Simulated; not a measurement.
The reference is GaSe in the beta-GaS type structure (space group P6_3/mmc, No. 194; a = 3.753 Å, c = 16.118 Å; layered, stacked along the Cartesian z axis).

Method: r2SCAN+rVV10 (plane waves to 500 eV, PAW, without spin-orbit coupling), earlier PAW set.

Base values:

```
Item            Value
---------  ----------
Band gap      1.47 eV
c/a ratio       4.295
Density    5.02 g/cm³
```

Perturbation: cell and atoms relaxed at a pressure of 22.5 GPa.

Problem. How does this affect the band gap?

Solution. The band gap changes from 1.47 eV to zero.

Problem. Predict the new c/a ratio.

Solution. The c/a ratio decreases by 0.155 to 4.140.

Problem. What happens to the density?

Solution. The density goes up by 1.67 g/cm³, from 5.02 g/cm³ to 6.69 g/cm³.

Load acts through the strain it causes; cell and atoms are relaxed under it. No phonon test of stability was made. Competing high-pressure phases were not computed. All final runs are without spin polarisation. Gaps under 0.05 eV, about the width of the smearing, are given as zero. A zero or small gap of GaSe under pressure 22.5 GPa can be the functional's error rather than a property of the material.

The program is a first-principles code.
